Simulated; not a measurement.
Substrate model: beta-cristobalite SiO2(111) with single silanols, 2x2 cell, lowest Si atoms H-capped and held; cell 10.3 x 10.3 Å at 60°; in-plane lattice constant set by hand; about 7 Å thick over the host's atoms, 24 atoms held. Method: PBE-D3(BJ) (plane waves to 420 eV, PAW). k mesh 1 x 1 x 1. The slab states were run without spin polarisation. Slab thickness, cell and mesh are as stated and are not converged limits. All energies are electronic energies at 0 K, without vibrations. Each state was relaxed from one prepared geometry.

One H2O a cell is brought to the surface left by an earlier step (the surface fragment of AlH3 exchanges a second ligand with a neighbouring O-H group), after H2 has left. Relaxed result near the molecule:

```csv
atom,x (Å),y (Å),z (Å)
Si(4),13.036,4.198,7.589
O(28),11.624,4.665,6.964
O(41),9.100,5.255,7.479
O(48),9.751,0.694,9.000
O(50),8.005,3.362,9.002
O(52),12.701,3.931,9.211
H(53),13.477,3.772,9.769
H(55),5.864,0.060,9.837
Al(a0),8.923,2.043,9.780
H(a3),8.160,1.563,11.082
O(c0),10.375,3.229,10.274
H(c1),11.278,3.313,9.835
H(c2),10.007,4.133,10.250
```

**Question.** What is the adsorption energy against the free H2O and the slab before, and how much of it is dispersion?

**Answer.** -1.27 eV (negative: bound); the D3 term gives -0.08 eV of it. Bonds to the surface: Al(a0)-O(c0) 1.94 Å.

Here AlH3 is the monomer. The cristobalite slab is an idealised model of a hydroxylated silica surface, not a relaxed bulk phase.
